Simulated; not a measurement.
Start from ZnSiP₂ in the chalcopyrite structure (space group I-42d, No. 122; a = 5.419 Å, c = 10.539 Å). Axes: x, y, z lie along a, b, c of the conventional cell.

The values are results of PBE, scalar-relativistic without spin-orbit coupling, not measurements.

Base values:

| Quantity | Result |
|---|---|
| Gap character | direct at Γ |
| Valence-band top at Γ | 0.00, -0.13, -0.13 eV |
| Band gap | 1.36 eV |

Perturbation: tensor shear ε_xy = +1.74 % (engineering shear γ = 0.0348); the atoms relax in the strained cell.

Task: Predict the new gap character, valence-band top at Γ, largest internal atomic displacement, stress and band gap.

Result: The gap character remains direct at Γ; the valence-band top at Γ (three highest levels, from the VBM) becomes 0.00, 0.00, -0.24 eV (base: 0.00, -0.13, -0.13 eV); the largest internal atomic displacement comes out as 0.016 Å; the stress (xx, yy, zz, yz, xz, xy; compression positive) is (0.06, 0.06, -0.01, 0.00, 0.00, -2.35) GPa; the band gap shrinks by 0.10 eV, from 1.36 eV to 1.26 eV.

Stability against distortions was not tested. k-point labels follow each cell's own Brillouin zone.
